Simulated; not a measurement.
Consider a (10-10) superlattice of 6 layers of InP and 2 of AlAs (both in the wurtzite type), in-plane lattice that of InP; the cell holds In12P12Al4As4 (InP and AlAs held in this type, which need not be the stable form).

These are PBE (plane waves to 420 eV, PAW) values and carry that method's errors. Spin–orbit coupling is left out; PBE gaps are too small against experiment. Its k-point mesh 6×4×1, Fermi–Dirac width 0.01 eV.

Q: Predict its period and gap.

A: 
| Quantity | Value |
|---|---|
| period | 28.66 Å |
| in-plane lattice vector | 4.208 Å |
| strain of bulk AlAs held on this lattice, in plane and along the normal | +4.10 and +3.89 %, then -2.25 % |
| PBE gap of the superlattice over the mesh and listed points off it | 0.64 eV |
